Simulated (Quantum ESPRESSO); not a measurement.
## Several settings converged on a (111) slab of Rb2S (cut from a parent of space group no. 225; 6 atoms in the cell)

```
Rb2S
1.0
    5.51589     0.00000     0.00000
    2.75795     4.77690     0.00000
    0.00000     0.00000    20.75562
Rb S
4 2
Direct
  0.66667   0.66667   0.44576
  0.00000   0.00000   0.33726
  0.00000   0.00000   0.66274
  0.33333   0.33333   0.55425
  0.33333   0.33333   0.39151
  0.66667   0.66667   0.60850
```

Base method: LDA (PW92), PseudoDojo standard norm-conserving (LDA) pseudopotentials (plane waves; Quantum ESPRESSO).

Base settings: ecutwfc = 55 Ry; occupations = smearing; smearing = fermi-dirac; degauss = 0.0036749 Ry; mixing_mode = local-TF; potentials = {Rb: Rb.upf, S: S.upf}; K_POINTS = automatic 3 3 1 0 0 0; conv_thr = 1e-08 Ry; mixing_beta = 0.2.

The count of work is k-points × plane waves × bands × iterations; it is no time. 

**The vacuum**

The mesh stays at the base's, so the ladder's end is converged at best in this setting alone.

Only quantities that move along the ladder and can be compared are tabulated.

```tsv
vacuum between outermost atoms (Å)	free energy less the last step's (meV/atom)	largest difference of a force vector from the last step's (eV/Å)	gap on the mesh (eV)
3.0	48.26	0.780	1.565
5.0	1.75	0.009	1.354
14.0	0.00	0.000	1.698
30.0	0.00	0.000	1.701
```

Smallest vacuum between outermost atoms (Å) that holds the free energy within 1 meV/atom of the last step, with all finer ones: 14.0; the step before is off by 1.7 meV/atom.

Smallest vacuum between outermost atoms (Å) that holds the forces within 0.01 eV/Å of the last step, with all finer ones: 5.0; the step before is off by 0.78 eV/Å.

Smallest vacuum between outermost atoms (Å) that holds the gap on the mesh within 0.01 eV of the last step, with all finer ones: 14.0; the step before is off by 0.35 eV.

**The plane-wave cutoff**

The mesh stays at the base's, so the ladder's end is converged at best in this setting alone.

Only quantities that move along the ladder and can be compared are tabulated.

```tsv
ecutwfc	free energy less the last step's (meV/atom)	count of work / last
28 Ry	292.29	0.17
38 Ry	11.94	0.27
55 Ry	0.40	0.51
82 Ry	0.00	1.0
```

Coarsest ecutwfc that holds the free energy within 2 meV/atom of the last step, with all finer ones: 55 Ry; the step before is off by 12 meV/atom.

On the base run: the starting cell comes from a database of computed structures (which also holds hypothetical and non-ambient phases and stackings), without a prior relaxation at this level. The slab is cut from that crystal, and its faces are unrelaxed. Its lattice was rescaled by up to half a per cent. Spin polarisation is off, though cut faces can carry moments; a gap of a slab can lie between surface states.
